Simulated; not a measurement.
Consider a 24-atom supercell of AlN in the wurtzite structure (space group P6_3mc, No. 186; a = 3.114 Å, c = 4.983 Å) at its relaxed geometry.

Method: PBEsol (PAW; 420 eV plane waves; scalar-relativistic without spin-orbit coupling), earlier PAW set.

One neutral defect a cell, atoms relaxed at fixed cell.

One change was made to it. Results:

The largest displacement of a host atom from its site in the perfect cell amounts to 0.21 Å; the total moment of the cell amounts to 3.0 μB; the pressure goes from zero to 2.9 GPa.

**Question.** Which of these changes matches the shifts?
A) Sb on a N site
B) Al vacancy
C) H interstitial (started 1.83 Å from the nearest host atom)
D) N interstitial (started 1.83 Å from the nearest host atom)
E) Ga on a Al site, symmetric start

**Answer.** B, Al vacancy. For comparison, the pressure in the other runs: Sb on a N site gives 19.3 GPa; N interstitial (started 1.83 Å from the nearest host atom) gives 6.6 GPa; H interstitial (started 1.83 Å from the nearest host atom) gives 1.7 GPa; Ga on a Al site, symmetric start gives 1.5 GPa.

The magnetic state is the one reached from the starting moments; the real material's order can differ, and small cells can't hold many antiferromagnetic ones. The cell is small, so the values are those of an ordered compound at a high defect concentration; dilute-limit values will differ. Defects with a symmetric start kept the site's symmetry and may sit on a saddle; the others started slightly shaken. Starting moments died away, wholly or in part, for Sb on a N site and Ga on a Al site; another magnetic solution may exist.
